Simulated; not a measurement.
Output of an unnamed-code run (abridged):

```
WARN output.stress: scf.convergence.dr2_threshold = 1e-7 eV (the SCF's general default) is looser than the 1e-9 eV advised for a printed stress (1e-10 eV for …
WARN output.stress: scf.exx.energy_threshold = 1e-6 eV is looser than the 1e-7 eV advised for a stress under a hybrid functional (1e-8 eV for each atom of the …
WARN dft: RAYON_NUM_THREADS=1 ignored (pool sized by the plan → 1); use --threads N
Pseudopotentials: kind: paw
Pseudopotential: Cs, paw, valence charge 9
Pseudopotential: Ag, paw, valence charge 19
Pseudopotential: Bi, paw, valence charge 15
Pseudopotential: Br, paw, valence charge 7
Crystal: 10 atoms, lattice volume = 367.912 Å³
Basis set: ecut = 420.4159175005146 eV, 7239 PW (Γ), exchange–correlation on 108×108×108 points (8 copies of the dense FFT grid, shifted against one another)
Bands: 57, of which v1, the nominal top of the filled ones, is band 47 counted from 1 (46 counted from 0)
Symmetry: 48 space group operations
Space group: Fm-3m (ITA 225), of the structure as read, at distance tolerance 7.2e-5 Å
k-points: 3 of 8
PAW frozen core: Cs, regenerated for the run's functional, and the local potential with it
PAW frozen core: Ag, regenerated for the run's functional, and the local potential with it
PAW frozen core: Bi, regenerated for the run's functional, and the local potential with it
PAW frozen core: Br, regenerated for the run's functional, and the local potential with it
Initial density: superposition of atomic densities (chi_scale 0.1, normalization cell, long waves kept (reshape's long-wave potential 0.00 eV rms))
Initial wavefunctions: pseudopotential atomic-orbital guess
Eigensolver: davidson
Functional: x = pbe(κ = 0.804, μ = 0.2195149727645171), c = pbe(β = 0.06672455060314922), warm-up for x = pbe(κ = 0.804, μ = 0.2195149727645171) + 0.25 (exact − pbe) at short range (hse, ω = 0.20786987370883472 Å⁻¹), c = pbe(β = [...]
   [... inner SCF lines left out ...]
SCF 1 stopped early in 7 iterations: F = -48042.052874 eV  dr2 = 9.07e-6
Functional: x = pbe(κ = 0.804, μ = 0.2195149727645171) + 0.25 (exact − pbe) at short range (hse, ω = 0.20786987370883472 Å⁻¹), c = pbe(β = 0.06672455060314922); HSE06 as pw.x's `hse` composes it (authors' and Libxc's form: `xc: wpbeh`)
Exchange kernel: α = 0.2500, screened, ω = 0.2079 Å⁻¹, Wigner–Seitz truncation, v(0) = 1027.6406 eV·Å³, q-mesh 2×2×2, nearest image of the exchange supercell L = 16.09 Å, pair-density grid 30×30×30, without the augmentation charges, whose exchange [...]
SCF 2 stopped early in 6 iterations: F = -48070.518175 eV  dr2 = 4.89e-6
hybrid outer 1: dexx = +2.522e-2 eV, tail = 8.03e-5 eV
Exchange kernel: α = 0.2500, screened, ω = 0.2079 Å⁻¹, Wigner–Seitz truncation, v(0) = 1027.6406 eV·Å³, q-mesh 2×2×2, nearest image of the exchange supercell L = 16.09 Å, pair-density grid 30×30×30, without the augmentation charges, whose exchange [...]
SCF 3 converged in 5 iterations: F = -48070.518866 eV  dr2 = 7.36e-10
hybrid outer 2: dexx = +1.303e-6 eV, tail = 4.88e-8 eV, Δε = 4.42e-3 eV (about 1.12e-4 eV left of the loop's levels), ΔF = 1.79e-3 eV/Å (tail 5.65e-4)
solve of the band table under the exchange operator …
hybrid SCF converged: 2 outer / 11 inner (+7 warm-up), last move |dexx| = 1.30e-6 eV, tail = 4.88e-8 eV
Stability not checked (fock_operator)
Free energy (F): -48070.518866 eV
Frozen-core exchange: fock
Harris-Foulkes:  -48070.518866 eV  (|F-HF|=5.60e-10)
Internal energy: -48070.518866 eV  (E = F + TS)
E sigma→0 (E₀):  -48070.518866 eV
Fermi energy:    4.416603 eV
--- Per-component energies (eV) ---
  E_band       = -977.628119
  E_kinetic    = 1796.678348
  E_local      = -7975.074163  (includes V_loc(G=0)·N_el)
  E_nonlocal   = 796.073237
  E_hartree    = 3331.536419
  E_xc         = -1474.948558
  E_vxc        = -1009.676951  (∫ρ·V_xc dr)
  E_exx        = -226.798087  (= α·E_x^exact, valence–valence)
  E_paw        = -38799.763553  (= ΣΔE_a)
  E_vpaw       = -795.107452  (= ΣTr[D̂ρ^β])
  E_aug_tail   = 0.000602  (compensation charges beyond the density's cutoff)
  E_ewald      = -5515.300634
  E_core_change = -2.922477  (= ΣΔE_core)
  E_smearing   = -0.000000  (= −TS)
  E_closure    = 0.000000  (closes the sum)
  Σ components = -48070.518866   (vs F -48070.518866, Δ=0.00e0)
--- Forces (eV/Å), atoms counted from 1 ---
  atom   1  Cs     0.00000000    -0.00000000     0.00000000
  atom   2  Cs    -0.00000000    -0.00000000     0.00000000
  atom   3  Ag     0.00000000    -0.00000000    -0.00000000
  atom   4  Bi     0.00000000    -0.00000000    -0.00000000
  atom   5  Br    -0.10288813    -0.00000000     0.00000000
  atom   6  Br     0.10288813     0.00000000    -0.00000000
  atom   7  Br     0.00000000    -0.10288813     0.00000000
  atom   8  Br    -0.00000000     0.10288813     0.00000000
  atom   9  Br     0.00000000     0.00000000    -0.10288813
  atom  10  Br    -0.00000000    -0.00000000     0.10288813
  max |Σ_I F_I| component: 5.55e-17 eV/Å
--- Stress (GPa, compression-positive) ---
        0.376552      -0.000000      -0.000000
       -0.000000       0.376552      -0.000000
        0.000000       0.000000       0.376552
  P = ⅓ Tr σ = 0.3766 GPa (3.766 kbar)
  The stress holds the Pulay correction. Without it, at fixed plane waves, as pw.x and ABINIT print it: P = 0.3509 GPa
--- Band table (eV) ---
  k-point 0: bands = ["-91.2753", "-53.4962", "-53.4962", "-53.4962", "-21.6422", "-21.6422", "-21.5905", "-21.5905", "-21.5905", "-18.8385", "-18.8325", "-12.5478", "-11.8993", "-11.8993", "-11.8993", "-11.6889", "-11.6889", "-7.6518", "-4.7453", [...]
  k-point 1: bands = ["-91.2752", "-53.4961", "-53.4961", "-53.4961", "-21.6421", "-21.6421", "-21.5905", "-21.5905", "-21.5905", "-18.8352", "-18.8352", "-12.4373", "-12.0628", "-11.8582", "-11.8582", "-11.7357", "-11.7357", "-7.5315", "-4.6953", [...]
  k-point 2: bands = ["-91.2752", "-53.4961", "-53.4961", "-53.4961", "-21.6421", "-21.6421", "-21.5905", "-21.5905", "-21.5905", "-18.8361", "-18.8341", "-12.4279", "-11.9071", "-11.9071", "-11.9044", "-11.8740", "-11.6858", "-7.5276", "-4.6913", [...]
```

The structure:

```xyz
10
Lattice="0.0000 5.6873 5.6873 5.6873 0.0000 5.6873 5.6873 5.6873 0.0000" Properties=species:S:1:pos:R:3 pbc="T T T"
Cs     8.5309     8.5309     8.5309
Cs     2.8436     2.8436     2.8436
Ag     5.6873     5.6873     5.6873
Bi     0.0000     0.0000     0.0000
Br     2.8529     5.6873     5.6873
Br     8.5217     5.6873     5.6873
Br     5.6873     2.8529     5.6873
Br     5.6873     8.5217     5.6873
Br     5.6873     5.6873     2.8529
Br     5.6873     5.6873     8.5217
```

Question: Write an input that gives this output.

Answer: Other spellings and defaults could give the same log, and not every line can be read from it. The input that was run (DFT, HSE06, plane waves, PAW files made with PBE):

Unnamed-code input:
```yaml
# Cs2AgBiBr6
crystal:
  lattice:
    - [0.000000, 5.687283, 5.687283]
    - [5.687283, 0.000000, 5.687283]
    - [5.687283, 5.687283, 0.000000]
  atoms:
    - { symbol: Cs, position: [0.750000, 0.750000, 0.750000] }
    - { symbol: Cs, position: [0.250000, 0.250000, 0.250000] }
    - { symbol: Ag, position: [0.500000, 0.500000, 0.500000] }
    - { symbol: Bi, position: [0.000000, 0.000000, 0.000000] }
    - { symbol: Br, position: [0.749190, 0.250810, 0.250810] }
    - { symbol: Br, position: [0.250810, 0.749190, 0.749190] }
    - { symbol: Br, position: [0.250810, 0.749190, 0.250810] }
    - { symbol: Br, position: [0.749190, 0.250810, 0.749190] }
    - { symbol: Br, position: [0.250810, 0.250810, 0.749190] }
    - { symbol: Br, position: [0.749190, 0.749190, 0.250810] }
basis:
  ecutwfc: 30.9 Ry
kpoints:
  mp_grid: { grid: [2, 2, 2] }
hamiltonian:
  xc: hse06
  pseudopotentials: { paw: { folder: ./paw }, kind: paw }
scf:
  occupations: { method: gaussian, width: 0.0015 Ry }
output:
  forces: true
  eigenvalues: true
  stress: true
```

The starting cell comes from a database of computed structures (which also holds hypothetical and non-ambient phases and stackings), without a prior relaxation at this level. Its lattice was rescaled by a random factor within 2.5 % of one. Spin-orbit coupling is off. The unnamed code's pressure includes its estimate of the finite-basis (Pulay) stress.

The unnamed code is a first-principles code.
